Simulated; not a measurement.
The reference is Mo in the bcc (W type) structure (space group Im-3m, No. 229; a = 3.161 Å).

Computed with Kohn–Sham DFT with the PBE functional, run with PAW and 420 eV plane waves, scalar-relativistic without spin-orbit coupling, earlier PAW set.

For the base:

The lattice parameter a comes out as 3.161 Å.

One thing is altered: full substitution Mo → Zr; the structure is relaxed again.

Tabulated Pauling electronegativity and covalent radius: Mo 2.16, 1.54 Å; Zr 1.33, 1.75 Å.

**Question.** What happens to the lattice parameter a?

**Answer.** The lattice parameter a increases by 0.4126 Å to 3.573 Å.

Whether these cells are dynamically stable was not tested. The final runs are not spin-polarised. This is not the structure that Zr has at room temperature and ambient pressure.
